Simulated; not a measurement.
## A computed series for BeS: response to strain

Consider BeS in the zinc blende structure (space group F-43m, No. 216; a = 4.8761 Å). Axes: x, y, z lie along the cube axes.

Strains are applied to the cell and any free atomic positions relax; under biaxial strain the out-of-plane vector relaxes too.

Computed with DFT with PBE, PAW potentials and a 420 eV plane-wave cutoff, spin-orbit coupling left out.

| biaxial strain, plane normal [001], relaxed out of plane (%) | band gap (eV) |
|---|---|
| 0 | 3.15 |
| 0.5 | 3.08 |
| 1 | 3.02 |
| 1.5 | 2.97 |
| 2 | 2.91 |
| 2.5 | ? |
| 3 | 2.81 |

Fit E_g = E₀ + Dε (ε in %) to the rows shown and predict the withheld row.

Least squares on the printed values gives E₀ = 3.14 eV, D = -112 meV per % of strain (largest residual 0.01 eV); this predicts 2.86 eV, and the run gives 2.86 eV, in agreement.

No phonon test of stability was made.
